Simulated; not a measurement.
# Thickness series in GaCo

Take GaCo in the CsCl type structure (space group Pm-3m, No. 221; a = 2.8400 Å; non-magnetic) as the base. Axes: x, y, z lie along the cube axes.

Free-standing slabs (2 atom(s) a layer) normal to [110] with 15 Å of vacuum; in-plane cell held at bulk.

Level of theory: PBEsol (PAW, scalar-relativistic without spin-orbit coupling).

Notes on the quantities. excess energy per area of both faces: slab less bulk energy over the cell's area: twice a surface energy; uncertain by up to 0.2 J/m²; layer's space group: with vacuum.

| case | thickness between the outermost nuclei | excess energy per area of both faces | layer's space group | shortest interatomic distance |
|---|---|---|---|---|
| base | – | – | – | 2.459 Å |
| 1 layer | – | – | Pmmm (No. 47) | 2.459 Å |
| 2 layers | 2.38 Å | 3.82 J/m² | Pmma (No. 51) | 2.478 Å |
| 3 layers | 4.30 Å | 3.6 J/m² | Pmmm (No. 47) | 2.375 Å |
| 4 layers | 6.37 Å | 3.5 J/m² | Pmma (No. 51) | 2.382 Å |
| 5 layers | 8.40 Å | 3.4 J/m² | Pmmm (No. 47) | 2.373 Å |
| 6 layers | 10.41 Å | 3.4 J/m² | Pmma (No. 51) | 2.371 Å |
| 7 layers | 12.42 Å | 3.4 J/m² | Pmmm (No. 47) | 2.370 Å |

The excess energy carries the mismatch between the slab's and the bulk's meshes. Stability against distortions was not tested. Starting moments died away, wholly or in part, for the base; another magnetic solution may exist. All final runs are without spin polarisation.
